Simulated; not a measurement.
**GaN: response to strain**

The parent structure is GaN in the zinc blende structure (space group F-43m, No. 216; a = 4.498 Å). Axes: x, y, z lie along the cube axes.

Strains are applied to the cell and any free atomic positions relax; under biaxial strain the out-of-plane vector relaxes too.

Calculations: PBEsol, PAW, 420 eV (no spin-orbit coupling).

Notes on the quantities. energy relative to the base: free energy F.

| biaxial strain, plane normal [001], relaxed out of plane (%) | energy relative to the base (meV/atom) |
|---|---|
| 0 | 0.0 |
| 0.5 | 0.5 |
| 1 | 1.8 |
| 1.5 | ? |
| 2 | 7.0 |
| 2.5 | 10.8 |
| 3 | 15.3 |

Task: Fit ΔE = Aε² + Bε³ (ε in %) to the rows shown and predict the withheld row.

Result: Least squares on the printed values gives A = 1.86 and B = -0.053 meV/atom (largest residual 0.0 meV/atom); this predicts 4.0 meV/atom, and the run gives 4.0 meV/atom, in agreement.

No phonon test of stability was made. This is not the structure that GaN has at room temperature and ambient pressure.
